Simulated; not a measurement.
# InHO2: response to strain

Take InHO2 (space group Pnnm, No. 58; a cell from a computed database, its experimental status unchecked) as the base.

```
InHO2
1.0
    4.52130     0.00000     0.00000
    0.00000     5.28244     0.00000
    0.00000     0.00000     3.28735
In H O
2 2 4
Direct
  0.50000   0.50000   0.50000
  0.00000   0.00000   0.00000
  0.50000   0.00000   0.50000
  0.00000   0.50000   0.00000
  0.27900   0.86895   0.50000
  0.72100   0.13105   0.50000
  0.77900   0.63105   0.00000
  0.22100   0.36895   0.00000
```

Cartesian axes are those of the cell as printed.

Strains are applied to the cell and any free atomic positions relax; under biaxial strain the out-of-plane vector relaxes too. The Pnnm symmetry is kept throughout, which holds each H midway between two O atoms; off-centre hydrogen, with one short and one long O–H distance, was not tried.

Level of theory: PBEsol, PAW, cutoff 420 eV, no spin-orbit coupling. The k-mesh is 7×6×10, Γ-centred; the valence-band maximum away from Γ is a point of this mesh, so its position is approximate and small shifts with strain would not show.

```csv
variant,gap character,ratio −ε⊥/ε∥,width of the top valence band
base,direct at Γ,–,0.49 eV
"biaxial strain −3.23 %, plane normal [001], relaxed out of plane","indirect, k = (0.286, 0, 0.400) in the run's primitive reciprocal basis → Γ",?,0.55 eV
"biaxial strain −2.91 %, plane normal [001], relaxed out of plane","indirect, k = (0.286, 0, 0.400) in the run's primitive reciprocal basis → Γ",0.94,0.55 eV
"biaxial strain −2.04 %, plane normal [001], relaxed out of plane","indirect, k = (0.286, 0, 0.400) in the run's primitive reciprocal basis → Γ",0.91,0.54 eV
"biaxial strain +1.89 %, plane normal [001], relaxed out of plane",direct at Γ,0.77,0.55 eV
```

What belongs in the blanks?


- biaxial strain −3.23 %, plane normal [001], relaxed out of plane, ratio −ε⊥/ε∥: 0.95

Whether these cells are dynamically stable was not tested.
